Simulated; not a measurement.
Consider the energy difference between two phases of BaTiO3, cell A (rhombohedral, relaxed with PBE) over cell B (tetragonal, lattice held). The value is E(A) − E(B), in meV per atom.

A: BaTiO3 (R3m), 5 atoms in the cell; spin state with PBE: run without spin, k-point mesh 8×8×8 on the run's own vectors.
```
BaTiO3
1.0
    2.86320     1.65307     2.35634
   -2.86320     1.65307     2.35634
    0.00000    -3.30614     2.35634
Ba Ti O
1 1 3
Direct
  0.99653   0.99653   0.99653
  0.48229   0.48229   0.48229
  0.51315   0.51315   0.02380
  0.51315   0.02380   0.51315
  0.02380   0.51315   0.51315
```

B: BaTiO3 (P4mm), 5 atoms in the cell, strained: lattice held at the given values; spin state with PBE: run without spin, k-point mesh 8×8×7 on the run's own vectors.
```xyz
5
Lattice="3.9904 0.0000 0.0000 0.0000 3.9904 0.0000 0.0000 0.0000 4.1027" Properties=species:S:1:pos:R:3 pbc="T T T"
Ba     1.9952     1.9952     2.4007
Ti     0.0000     0.0000     0.4187
O      0.0000     1.9952     0.2562
O      1.9952     0.0000     0.2562
O      0.0000     0.0000     2.2478
```

Plane-wave PAW calculations with the program, its default PAW set, cutoff 500 eV. The structures are at rest with PBE, within the held lattices; other levels are single points on them. Neutral cells; Fermi-Dirac smearing of at most 0.05 eV in the solids, energies taken to zero width. The lattices are those relaxed with PBE or held as stated, so at other levels the solids can be strained. A dispersion term (D3(BJ), or D4 for r2SCAN) was computed beside these levels and is taken off wherever the name lacks it. The PAW files were made for PBE and serve at the other functionals too. Space groups of crystals are read within 0.01 Å. No zero-point or thermal terms. Cells are local rest points, mostly with their start's symmetry. Spin-orbit coupling is left out.

**Question.** Predict the value from r2SCAN.

**Answer.** 1 meV/atom for A less B, too close to call.
